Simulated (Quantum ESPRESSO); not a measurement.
**Quantum ESPRESSO run on SrSn2As2 (R-3m, 5 atoms in the cell): self-consistent single point**

Method: PBEsol, GBRV 1.5 ultrasoft (PBESOL) pseudopotentials (plane waves; Quantum ESPRESSO 7.5).

Input:

```fortran
&control
  calculation = 'scf'
  prefix = 'pwscf'
  outdir = './out'
  pseudo_dir = './'
  tprnfor = .true.
  tstress = .true.
/
&system
  ibrav = 5
  celldm(1) = 17.448584696
  celldm(4) = 0.89634917444
  nat = 5
  ntyp = 3
  ecutwfc = 40
  ecutrho = 200
  occupations = 'smearing'
  smearing = 'gauss'
  degauss = 0.0036749
/
&electrons
  conv_thr = 1.0d-10
/
ATOMIC_SPECIES
Sr    87.6200  sr_pbesol_v1.uspp.F.UPF
Sn   118.7100  sn_pbesol_v1.4.uspp.F.UPF
As    74.9216  as_pbesol_v1.uspp.F.UPF
ATOMIC_POSITIONS bohr
Sr    0.000000000    0.000000000    0.000000000
Sn    0.000000000    0.000000000   10.535305931
Sn    0.000000000    0.000000000   39.969516365
As    0.000000000    0.000000000   20.573644411
As    0.000000000    0.000000000   29.931177886
K_POINTS automatic
6 6 6  0 0 0
```

Output, abridged:

```
     G-vector sticks info
     --------------------
     sticks:   dense  smooth     PW     G-vecs:    dense   smooth      PW
     Sum        2149    1707    535                43905    31435    5533

     bravais-lattice index     =            5
     lattice parameter (alat)  =      17.4486  a.u.
     unit-cell volume          =     920.1643 (a.u.)^3
     number of atoms/cell      =            5
     number of atomic types    =            3
     number of electrons       =        48.00
     number of Kohn-Sham states=           29
     kinetic-energy cutoff     =      40.0000  Ry
     charge density cutoff     =     200.0000  Ry
     scf convergence threshold =      1.0E-10
     mixing beta               =       0.7000
     number of iterations used =            8  plain     mixing
     Exchange-correlation= SLA  PW   PSX  PSC
                           (   1   4  10   8   0   0   0)

     crystal axes: (cart. coord. in units of alat)
               a(1) = (   0.227652  -0.131435   0.964831 )
               a(2) = (   0.000000   0.262870   0.964831 )
               a(3) = (  -0.227652  -0.131435   0.964831 )

     reciprocal axes: (cart. coord. in units 2 pi/alat)
               b(1) = (  2.196335 -1.268055  0.345484 )
               b(2) = (  0.000000  2.536109  0.345484 )
               b(3) = ( -2.196335 -1.268055  0.345484 )

     ./sr_pbesol_v1.uspp.F.UPF
     Pseudo is Ultrasoft + core correction, Zval = 10.0
     Using radial grid of  883 points,  6 beta functions with:
     Q(r) pseudized with  6 coefficients,  rinner =    1.400   1.400   1.400
                                                       1.400   1.400

     ./sn_pbesol_v1.4.uspp.F.UPF
     Pseudo is Ultrasoft + core correction, Zval = 14.0
     Using radial grid of  891 points,  6 beta functions with:
     Q(r) pseudized with  8 coefficients,  rinner =    1.350   1.350   1.350
                                                       1.350   1.350

     ./as_pbesol_v1.uspp.F.UPF
     Pseudo is Ultrasoft + core correction, Zval =  5.0
     Using radial grid of  875 points,  6 beta functions with:
     Q(r) pseudized with  8 coefficients,  rinner =    1.300   1.300   1.300
                                                       1.300   1.300

     atomic species   valence    mass     pseudopotential
     Sr               10.00    87.62000     Sr( 1.00)
     Sn               14.00   118.71000     Sn( 1.00)
     As                5.00    74.92160     As( 1.00)

     12 Sym. Ops., with inversion, found

   Cartesian axes

     site n.     atom                  positions (alat units)
         1        Sr     tau(   1) = (   0.0000000   0.0000000   0.0000000  )
         2        Sn     tau(   2) = (   0.0000000   0.0000000   0.6037914  )
         3        Sn     tau(   3) = (   0.0000000   0.0000000   2.2907025  )
         4        As     tau(   4) = (   0.0000000   0.0000000   1.1791010  )
         5        As     tau(   5) = (   0.0000000   0.0000000   1.7153929  )

     number of k points=    32  Gaussian smearing, width (Ry)=  0.0037
                       cart. coord. in units 2pi/alat
        k(    1) = (   0.0000000   0.0000000   0.0000000), wk =   0.0092593
        k(    2) = (  -0.3660559  -0.2113425   0.0575806), wk =   0.0555556
        k(    3) = (  -0.7321117  -0.4226849   0.1151612), wk =   0.0555556
   [... 29 lines left out ...]

     Dense  grid:    43905 G-vectors     FFT dimensions: (  80,  80,  80)

     Smooth grid:    31435 G-vectors     FFT dimensions: (  72,  72,  72)

     Initial potential from superposition of free atoms

     starting charge      45.9687, renormalised to      48.0000

     negative rho (up, down):  6.576E-02 0.000E+00

     Self-consistent Calculation

     iteration #  1     ecut=    40.00 Ry     beta= 0.70
     Davidson diagonalization with overlap
     ethr =  1.00E-02,  avg # of iterations =  2.7

     negative rho (up, down):  6.214E-02 0.000E+00

     total energy              =    -466.89120732 Ry
     estimated scf accuracy    <       2.31977044 Ry

     iteration #  2     ecut=    40.00 Ry     beta= 0.70
     Davidson diagonalization with overlap
     ethr =  4.83E-03,  avg # of iterations =  7.0

     negative rho (up, down):  6.221E-02 0.000E+00

     total energy              =    -465.11296490 Ry
     estimated scf accuracy    <      16.80593614 Ry

     iteration #  3     ecut=    40.00 Ry     beta= 0.70
     Davidson diagonalization with overlap
     ethr =  4.83E-03,  avg # of iterations =  4.6

     negative rho (up, down):  6.319E-02 0.000E+00

     total energy              =    -467.97290929 Ry
     estimated scf accuracy    <       0.91383079 Ry

   [... 7 blocks of this kind left out ...]

     iteration # 11     ecut=    40.00 Ry     beta= 0.70
     Davidson diagonalization with overlap
     ethr =  3.31E-11,  avg # of iterations =  9.5

     negative rho (up, down):  6.507E-02 0.000E+00

     total energy              =    -468.04805189 Ry
     estimated scf accuracy    <          5.8E-09 Ry

     iteration # 12     ecut=    40.00 Ry     beta= 0.70
     Davidson diagonalization with overlap
     ethr =  1.21E-11,  avg # of iterations =  2.6

     negative rho (up, down):  6.507E-02 0.000E+00

     End of self-consistent calculation

          k = 0.0000 0.0000 0.0000 (  3879 PWs)   bands (ev):

   -26.8417 -12.9640 -12.9640 -12.9174 -12.9174 -12.9012 -12.8654 -12.8654
   -12.8480 -12.8342 -12.8342  -9.0368  -8.8265  -8.8265  -3.5926  -2.9244
     0.9282   4.1614   6.2990   7.0378   7.0378   7.4602   7.4602   8.8837
     9.0360   9.9057   9.9057  11.5238  11.5664

          k =-0.3661-0.2113 0.0576 (  3917 PWs)   bands (ev):

   -26.8383 -12.9621 -12.9616 -12.9187 -12.9104 -12.8942 -12.8700 -12.8681
   -12.8541 -12.8356 -12.8329  -9.0152  -8.8924  -8.8396  -3.3215  -2.7580
     1.0843   3.5199   5.4812   6.5715   6.8003   6.8882   6.9315   8.2058
     9.8459  10.4066  10.5647  10.7139  11.4887

   [... 30 blocks of this kind left out ...]

     the Fermi energy is     8.9180 ev

!    total energy              =    -468.04805189 Ry
     estimated scf accuracy    <          1.9E-11 Ry
     smearing contrib. (-TS)   =      -0.00001488 Ry
     internal energy E=F+TS    =    -468.04803701 Ry

     The total energy is F=E-TS. E is the sum of the following terms:
     one-electron contribution =    -164.07981662 Ry
     hartree contribution      =     108.67205388 Ry
     xc contribution           =    -165.88808722 Ry
     ewald contribution        =    -246.75218705 Ry

     convergence has been achieved in  12 iterations

     negative rho (up, down):  6.507E-02 0.000E+00

     Forces acting on atoms (cartesian axes, Ry/au):

     atom    1 type  1   force =     0.00000000    0.00000000    0.00000000
     atom    2 type  2   force =    -0.00000000   -0.00000000   -0.00151426
     atom    3 type  2   force =     0.00000000    0.00000000    0.00151426
     atom    4 type  3   force =     0.00000000    0.00000000   -0.00371863
     atom    5 type  3   force =     0.00000000   -0.00000000    0.00371863

     Total force =     0.005678     Total SCF correction =     0.000002

     negative rho (up, down):  6.507E-02 0.000E+00
          total   stress  (Ry/bohr**3)                   (kbar)     P=       -1.84
   0.00000289   0.00000000  -0.00000000            0.42        0.00       -0.00
  -0.00000000   0.00000289   0.00000000           -0.00        0.42        0.00
  -0.00000000   0.00000000  -0.00004327           -0.00        0.00       -6.37

   JOB DONE.
```

The run converged in 12 iterations.

The starting cell comes from a database of published, mostly measured structures (it also holds non-ambient and calculated ones), without a prior relaxation at this level. The run gives no clean gap (levels at the Fermi energy touch, overlap or are partly filled at this smearing), which alone does not show that the compound is a metal.

Cost on one core of a shared machine: roughly 5 min.
